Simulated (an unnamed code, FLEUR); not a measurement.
A FLEUR input for a self-consistent single point of LuTlSe₂ (R-3m, 4 atoms in the cell) (DFT, PBEsol, all-electron FLAPW (FLEUR), scalar-relativistic valence):

Input of the input generator:

```
scf LuTlSe2
&input film=f /
0.2521457198 0.1455763992 0.9566765639
-0.2521457198 0.1455763992 0.9566765639
0.0000000000 -0.2911527984 0.9566765639
15.2855329431
1.0 1.0 1.0

4
71 0.0000000000 0.0000000000 0.0000000000
81 0.5000000000 0.5000000000 0.5000000000
34 0.7331370000 0.7331370000 0.7331370000
34 0.2668630000 0.2668630000 0.2668630000

&comp jspins=1 /
&exco xctyp='PBEs' /
&kpt div1=6 div2=6 div3=6 gamma=t /
&end /
```

```xml
<?xml version="1.0" encoding="UTF-8" standalone="no"?>
<fleurInput fleurInputVersion="0.39">
   <comment>
      scf LuTlSe2                                                                                         
   </comment>
   <calculationSetup>
      <cutoffs Kmax="4.1" Gmax="16.4" GmaxXC="16.4" numbands="0"/>
      <scfLoop itmax="100" minDistance="0.00001" maxIterBroyd="15" imix="Anderson" alpha="0.05" precondParam="0.0" spinf="2.0"/>
      <coreElectrons ctail="T" frcor="F" kcrel="0" coretail_lmax="0"/>
      <xcFunctional name="PBEs" relativisticCorrections="F"/>
      <magnetism jspins="1"/>
      <soc l_soc="F" theta="0.0" phi="0.0" spav="F"/>
      <expertModes spex="0" secvar="F"/>
      <geometryOptimization l_f="T" forcealpha="1.0" forcemix="BFGS" epsdisp="0.00001" epsforce="0.00001"/>
      <ldaU l_linMix="F" mixParam="0.05" spinf="1.0"/>
   </calculationSetup>
   <cell>
      <bzIntegration valenceElectrons="70.0" mode="hist" fermiSmearingEnergy="0.00073499">
         <kPointListSelection listName="default-1"/>
         <!-- k-points included here -->
         <xi:include xmlns:xi="http://www.w3.org/2001/XInclude" href="kpts.xml"> </xi:include>
      </bzIntegration>
      <!-- symmetry operations included here -->
      <xi:include xmlns:xi="http://www.w3.org/2001/XInclude" href="sym.xml"> </xi:include>
      <bulkLattice scale="1.0">
         <bravaisMatrix>
            <row-1>    3.8541817064645620     2.2252128457094766    14.6233111333851618</row-1>
            <row-2>   -3.8541817064645620     2.2252128457094766    14.6233111333851618</row-2>
            <row-3>    0.0000000000000000    -4.4504256914189533    14.6233111333851618</row-3>
         </bravaisMatrix>
      </bulkLattice>
   </cell>
   <atomSpecies>
      <species name="Lutetium (Lu)" element="Lu" atomicNumber="71">
         <mtSphere radius="2.48" gridPoints="857" logIncrement="0.016"/>
         <atomicCutoffs lmax="10" lnonsphr="8"/>
         <electronConfig flipSpins="F">
            <coreConfig>(1s1/2) (2s1/2) (2p1/2) (2p3/2) (3s1/2) (3p1/2) (3p3/2) (4s1/2) (3d3/2) (3d5/2) (4p1/2) (4p3/2) (4d3/2) (4d5/2)</coreConfig>
            <valenceConfig>(5s1/2) (5p1/2) (5p3/2) (6s1/2) (4f5/2) (4f7/2) (5d3/2) (5d5/2)</valenceConfig>
            <stateOccupation state="(5d3/2)" spinUp="0.2" spinDown="0.2"/>
            <stateOccupation state="(5d5/2)" spinUp="0.3" spinDown="0.3"/>
         </electronConfig>
         <energyParameters s="6" p="6" d="5" f="4"/>
         <lo type="SCLO" l="0" n="5" eDeriv="0"/>
         <lo type="SCLO" l="1" n="5" eDeriv="0"/>
      </species>
      <species name="Thallium (Tl)" element="Tl" atomicNumber="81">
         <mtSphere radius="2.68" gridPoints="925" logIncrement="0.015"/>
         <atomicCutoffs lmax="10" lnonsphr="8"/>
         <electronConfig flipSpins="F">
            <coreConfig>(1s1/2) (2s1/2) (2p1/2) (2p3/2) (3s1/2) (3p1/2) (3p3/2) (4s1/2) (3d3/2) (3d5/2) (4p1/2) (4p3/2) (5s1/2) (4d3/2) (4d5/2) (4f5/2) (4f7/2) (5p1/2) (5p3/2)</coreConfig>
            <valenceConfig>(6s1/2) (5d3/2) (5d5/2) (6p1/2) (6p3/2)</valenceConfig>
            <stateOccupation state="(6p1/2)" spinUp="0.1666666666667" spinDown="0.1666666666667"/>
            <stateOccupation state="(6p3/2)" spinUp="0.3333333333333" spinDown="0.3333333333333"/>
         </electronConfig>
         <energyParameters s="6" p="6" d="6" f="5"/>
         <lo type="SCLO" l="2" n="5" eDeriv="0"/>
      </species>
      <species name="Selenium (Se)" element="Se" atomicNumber="34">
         <mtSphere radius="2.48" gridPoints="857" logIncrement="0.015"/>
         <atomicCutoffs lmax="10" lnonsphr="8"/>
         <electronConfig flipSpins="F">
            <coreConfig>(1s1/2) (2s1/2) (2p1/2) (2p3/2) (3s1/2) (3p1/2) (3p3/2)</coreConfig>
            <valenceConfig>(4s1/2) (3d3/2) (3d5/2) (4p1/2) (4p3/2)</valenceConfig>
            <stateOccupation state="(4p1/2)" spinUp="0.6666666666667" spinDown="0.6666666666667"/>
            <stateOccupation state="(4p3/2)" spinUp="1.3333333333333" spinDown="1.3333333333333"/>
         </electronConfig>
         <energyParameters s="4" p="4" d="3" f="4"/>
         <lo type="HELO" l="2" n="4" eDeriv="0"/>
      </species>
   </atomSpecies>
   <atomGroups>
      <atomGroup species="Lutetium (Lu)">
         <relPos label="                   1">.0000000000 .0000000000 .0000000000</relPos>
         <force calculate="T" relaxXYZ="TTT"/>
      </atomGroup>
      <atomGroup species="Thallium (Tl)">
         <relPos label="                   2">1.000/2.000 1.000/2.000 1.000/2.000</relPos>
         <force calculate="T" relaxXYZ="TTT"/>
      </atomGroup>
      <atomGroup species="Selenium (Se)">
         <relPos label="                   3">-.2668630000 -.2668630000 -.2668630000</relPos>
         <relPos label="                   4">.2668630000 .2668630000 .2668630000</relPos>
         <force calculate="T" relaxXYZ="TTT"/>
      </atomGroup>
   </atomGroups>
   <output dos="F" band="F" slice="F">
      <checks vchk="F" cdinf="F"/>
      <bandDOS minEnergy="-.5*Htr" maxEnergy="0.5*Htr" sigma="0.015" storeEVData="T"/>
      <vacuumDOS vacdos="F" integ="F" star="F" nstars="0" locx1="0.0" locy1="0.0" locx2="0.0" locy2="0.0" nstm="0" tworkf="0.0"/>
      <unfoldingBand unfoldBand="F" supercellX="1" supercellY="1" supercellZ="1"/>
      <plotting iplot="0" polar="F">
         <plot TwoD="T" vec1="  1.0  0.0  0.0" vec2="  0.0  1.0  0.0" vec3="  0.0  0.0  1.0" zero="  0.0  0.0  0.0" file="plot"/>
      </plotting>
      <chargeDensitySlicing numkpt="0" minEigenval="0.0" maxEigenval="0.0" nnne="0" pallst="F"/>
      <specialOutput eonly="F"/>
      <magneticCircularDichroism mcd="F" energyLo="-10.0" energyUp="0.0"/>
   </output>
  <!-- We include the file relax.xml here to enable relaxations (see documentation) -->
  <xi:include xmlns:xi="http://www.w3.org/2001/XInclude" href="relax.xml"> <xi:fallback/> </xi:include>
</fleurInput>
```

Task: Translate this input to the unnamed code.

Result: This is the input that was run; spellings and numerical settings could be chosen otherwise.

Unnamed-code input:
```yaml
# LuTlSe2
crystal:
  lattice:
    - [2.03954500, 1.17753200, 7.73832300]
    - [-2.03954500, 1.17753200, 7.73832300]
    - [0.00000000, -2.35506400, 7.73832300]
  atoms:
    - { symbol: Lu, position: [0.00000000, 0.00000000, 0.00000000] }
    - { symbol: Tl, position: [0.50000000, 0.50000000, 0.50000000] }
    - { symbol: Se, position: [0.73313700, 0.73313700, 0.73313700] }
    - { symbol: Se, position: [0.26686300, 0.26686300, 0.26686300] }
kpoints:
  mp_grid: { grid: [6, 6, 6] }
hamiltonian:
  xc: pbesol
  pseudopotentials: { paw: { folder: ./paw }, kind: paw }
scf:
  occupations: { method: fermi_dirac, width: 0.02 }
output:
  forces: true
  eigenvalues: true
  stress: true
```

Basis settings and potentials, where a program has them, do not carry over. This input uses DFT, PBEsol, plane waves, PAW files made with PBE.

The starting cell comes from a database of computed structures (which also holds hypothetical and non-ambient phases and stackings), without a prior relaxation at this level.
